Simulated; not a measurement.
Partial pair distribution functions of a relaxed model of amorphous Al30O33N8, broadened by 0.06 Å; density 3.00 g/cm³. Method: PBE, scalar-relativistic without spin-orbit coupling (plane waves to 420 eV, PAW).

It comes from a melt-quench run on a machine-learned potential (CHGNet), relaxed afterwards by DFT. O and N atoms were pushed apart under 1.9 Å during the dynamics, to hinder bonds among them. The hot cell started wider than the set density and was brought back towards it in steps. It is the lowest in DFT energy of 2 quenches. It is a model cell: composition and starting density were chosen by hand, and all elements were melted together. No dispersion term was used. A short ab initio anneal came between quench and relaxation. Its density started from a set value of 3.00 and ended at 3.00 g/cm³. The quench (nominally 290 K/ps over its main leg) was far faster than any real one, so the model tends to hold more defects than a real film. One small periodic cell is one sample of the glass; other quenches scatter about these values. The volume was held where the preparation left it, at a PBE pressure of -0.8 GPa (tension). Stress components on the final sampling reach 2.9 GPa.

| r (Å) | g Al-O | g Al-N | g Al-Al | g O-O |
|---|---|---|---|---|
| 1.55 | 0.01 | 0.00 | 0.00 | 0.00 |
| 1.65 | 0.87 | 0.04 | 0.00 | 0.00 |
| 1.75 | 6.52 | 2.04 | 0.00 | 0.00 |
| 1.85 | 7.09 | 10.16 | 0.00 | 0.00 |
| 1.95 | 2.47 | 7.16 | 0.00 | 0.00 |
| 2.05 | 1.24 | 2.40 | 0.00 | 0.00 |
| 2.15 | 0.48 | 1.39 | 0.00 | 0.00 |
| 2.25 | 0.07 | 0.52 | 0.00 | 0.03 |
| 2.35 | 0.02 | 0.05 | 0.01 | 0.36 |
| 2.45 | 0.07 | 0.00 | 0.24 | 0.73 |
| 2.55 | 0.06 | 0.00 | 0.59 | 1.37 |
| 2.65 | 0.11 | 0.00 | 0.69 | 2.40 |
| 2.75 | 0.25 | 0.00 | 0.83 | 3.17 |
| 2.85 | 0.18 | 0.00 | 1.26 | 2.93 |
| 2.95 | 0.27 | 0.00 | 2.20 | 2.06 |
| 3.05 | 0.44 | 0.00 | 2.78 | 1.65 |
| 3.15 | 0.74 | 0.06 | 3.05 | 1.21 |
| 3.25 | 0.88 | 0.41 | 2.59 | 1.00 |
| 3.35 | 1.12 | 0.70 | 1.89 | 0.86 |
| 3.45 | 1.00 | 1.46 | 1.04 | 0.83 |
| 3.55 | 1.02 | 1.38 | 1.22 | 0.63 |
| 3.65 | 1.26 | 1.34 | 1.07 | 0.54 |
| 3.75 | 1.26 | 1.17 | 0.33 | 0.57 |
| 3.85 | 1.13 | 1.30 | 0.37 | 0.46 |
| 3.95 | 1.31 | 1.47 | 0.51 | 0.80 |
| 4.05 | 1.33 | 1.28 | 0.43 | 0.87 |
| 4.15 | 1.38 | 1.36 | 0.39 | 0.62 |
| 4.25 | 1.56 | 1.11 | 0.49 | 0.65 |
| 4.35 | 1.49 | 0.98 | 0.63 | 0.93 |
| 4.45 | 1.35 | 1.26 | 0.68 | 0.84 |
| 4.55 | 1.18 | 1.37 | 0.80 | 0.71 |
| 4.65 | 1.13 | 1.65 | 1.03 | 0.84 |

Within 2.28 Å each Al has 3.30 O neighbours on average.
